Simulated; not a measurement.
A structure of rock-salt TiN (1 1 1) on alpha Ga2O3 (0 0 1) (film strained to the substrate, started from cuts of the bulks and a machine-learned relaxation) off equilibrium:

```yaml
crystal:
  lattice:
    - [5.05783, 0.00000, -0.08250]
    - [-2.52892, 4.38021, 0.09991]
    - [0.62718, -0.01687, 24.92168]
  atoms:
    - { symbol: Ga, position: [0.96227, 0.98821, 0.22373] }
    - { symbol: Ga, position: [0.63352, 0.34168, 0.11166] }
    - { symbol: Ga, position: [0.29792, 0.66651, 0.18524] }
    - { symbol: Ga, position: [0.63285, 0.32037, 0.28045] }
    - { symbol: O, position: [0.63799, 0.99386, 0.13913] }
    - { symbol: O, position: [0.28351, 0.34569, 0.13868] }
    - { symbol: O, position: [0.59171, 0.64500, 0.23850] }
    - { symbol: O, position: [0.31267, 0.97570, 0.23657] }
    - { symbol: O, position: [0.98445, 0.35557, 0.23706] }
    - { symbol: O, position: [0.96964, 0.68848, 0.14442] }
    - { symbol: Ga, position: [0.62649, 0.31061, 0.40485] }
    - { symbol: Ga, position: [0.30140, 0.65175, 0.30662] }
    - { symbol: Ga, position: [0.96233, 0.98046, 0.36898] }
    - { symbol: Ga, position: [0.28875, 0.63993, 0.47037] }
    - { symbol: O, position: [0.31559, 0.30688, 0.32935] }
    - { symbol: O, position: [0.93864, 0.63428, 0.32840] }
    - { symbol: O, position: [0.25778, 0.96297, 0.42232] }
    - { symbol: O, position: [0.97201, 0.28937, 0.42223] }
    - { symbol: O, position: [0.64689, 0.67731, 0.42216] }
    - { symbol: O, position: [0.64113, 0.01221, 0.32911] }
    - { symbol: Ga, position: [0.30601, 0.66982, 0.06082] }
    - { symbol: Ga, position: [0.95484, 0.97228, 0.48386] }
    - { symbol: Ga, position: [0.61668, 0.30120, 0.54373] }
    - { symbol: Ga, position: [0.97381, 0.00528, 0.09632] }
    - { symbol: O, position: [0.96333, 0.63430, 0.51353] }
    - { symbol: O, position: [0.60543, 0.95922, 0.51344] }
    - { symbol: O, position: [0.94666, 0.28579, 0.03108] }
    - { symbol: O, position: [0.70216, 0.68174, 0.04579] }
    - { symbol: O, position: [0.33551, 0.07210, 0.04842] }
    - { symbol: O, position: [0.28845, 0.31719, 0.51347] }
    - { symbol: N, position: [0.27907, 0.62848, 0.63220] }
    - { symbol: N, position: [0.94579, 0.96194, 0.63144] }
    - { symbol: N, position: [0.61291, 0.29588, 0.62171] }
    - { symbol: N, position: [0.27350, 0.95728, 0.72492] }
    - { symbol: N, position: [0.93698, 0.28886, 0.72491] }
    - { symbol: N, position: [0.60556, 0.62090, 0.72494] }
    - { symbol: N, position: [0.26526, 0.28210, 0.82514] }
    - { symbol: N, position: [0.93204, 0.61611, 0.82519] }
    - { symbol: N, position: [0.59926, 0.94939, 0.82525] }
    - { symbol: N, position: [0.26168, 0.61056, 0.92791] }
    - { symbol: N, position: [0.92609, 0.94357, 0.92683] }
    - { symbol: N, position: [0.59447, 0.27595, 0.92632] }
    - { symbol: Ti, position: [0.27881, 0.29230, 0.66577] }
    - { symbol: Ti, position: [0.94010, 0.62352, 0.66569] }
    - { symbol: Ti, position: [0.61009, 0.96237, 0.66570] }
    - { symbol: Ti, position: [0.26858, 0.61931, 0.77194] }
    - { symbol: Ti, position: [0.93500, 0.95261, 0.77206] }
    - { symbol: Ti, position: [0.60164, 0.28572, 0.77260] }
    - { symbol: Ti, position: [0.26225, 0.94345, 0.87479] }
    - { symbol: Ti, position: [0.93126, 0.28121, 0.87471] }
    - { symbol: Ti, position: [0.59437, 0.61331, 0.87477] }
    - { symbol: Ti, position: [0.25535, 0.26232, 0.97330] }
    - { symbol: Ti, position: [0.91306, 0.60048, 0.97346] }
    - { symbol: Ti, position: [0.59859, 0.94954, 0.97529] }
```

All values below come from PBE (plane waves to 420 eV, PAW). Scalar-relativistic, without spin–orbit coupling; the runs are not spin-polarised. Its k-point mesh 6×6×1, Fermi–Dirac width 0.05 eV.

Question: What forces act on the atoms (eV/Å, in the order given), and what is the pressure?

Answer: 
| atom | Fx | Fy | Fz |
|---|---|---|---|
| Ga1 | -0.006 | -0.064 | -0.270 |
| Ga2 | -0.204 | 0.033 | -0.663 |
| Ga3 | -0.034 | 0.023 | 0.108 |
| Ga4 | -0.043 | -0.003 | -0.120 |
| O5 | 0.134 | -0.104 | -0.093 |
| O6 | -0.207 | -0.003 | -0.025 |
| O7 | -0.190 | -0.083 | 0.060 |
| O8 | 0.214 | -0.080 | 0.092 |
| O9 | -0.026 | 0.212 | 0.081 |
| O10 | 0.081 | 0.228 | -0.117 |
| Ga11 | -0.013 | -0.012 | -0.169 |
| Ga12 | 0.003 | -0.013 | -0.153 |
| Ga13 | -0.002 | -0.015 | 0.223 |
| Ga14 | 0.009 | -0.006 | 0.380 |
| O15 | 0.092 | -0.072 | 0.042 |
| O16 | -0.126 | -0.032 | 0.046 |
| O17 | -0.044 | -0.057 | -0.062 |
| O18 | 0.073 | -0.002 | -0.063 |
| O19 | -0.045 | 0.058 | -0.061 |
| O20 | 0.008 | 0.128 | 0.066 |
| Ga21 | -0.194 | -0.383 | 0.575 |
| Ga22 | 0.000 | -0.008 | 0.361 |
| Ga23 | 0.012 | -0.005 | 0.632 |
| Ga24 | 0.053 | -0.073 | -0.567 |
| O25 | 0.012 | 0.113 | -0.255 |
| O26 | 0.087 | -0.074 | -0.265 |
| O27 | -0.545 | -1.159 | -0.310 |
| O28 | 0.824 | 0.001 | 0.084 |
| O29 | -0.327 | 0.980 | 0.373 |
| O30 | -0.108 | -0.034 | -0.257 |
| N31 | -0.003 | 0.009 | -0.012 |
| N32 | -0.005 | 0.006 | 0.103 |
| N33 | 0.014 | -0.003 | 0.751 |
| N34 | -0.013 | 0.018 | -0.706 |
| N35 | 0.021 | 0.024 | -0.710 |
| N36 | -0.010 | 0.034 | -0.707 |
| N37 | 0.005 | 0.010 | -0.478 |
| N38 | -0.009 | -0.001 | -0.513 |
| N39 | 0.018 | 0.036 | -0.562 |
| N40 | -0.121 | -0.231 | -0.431 |
| N41 | 0.061 | -0.030 | -0.253 |
| N42 | 0.011 | 0.049 | -0.248 |
| Ti43 | -0.530 | 0.008 | 0.043 |
| Ti44 | 0.275 | 0.453 | 0.034 |
| Ti45 | 0.268 | -0.456 | 0.011 |
| Ti46 | 0.026 | -0.014 | 1.073 |
| Ti47 | -0.036 | -0.030 | 0.996 |
| Ti48 | 0.061 | -0.062 | 0.635 |
| Ti49 | 0.100 | 0.150 | 0.438 |
| Ti50 | -0.081 | -0.147 | 0.571 |
| Ti51 | 0.085 | 0.028 | 0.454 |
| Ti52 | -0.307 | 0.356 | 0.123 |
| Ti53 | 0.514 | 0.107 | 0.117 |
| Ti54 | 0.168 | 0.193 | -0.400 |

Pressure: 6.29 GPa.
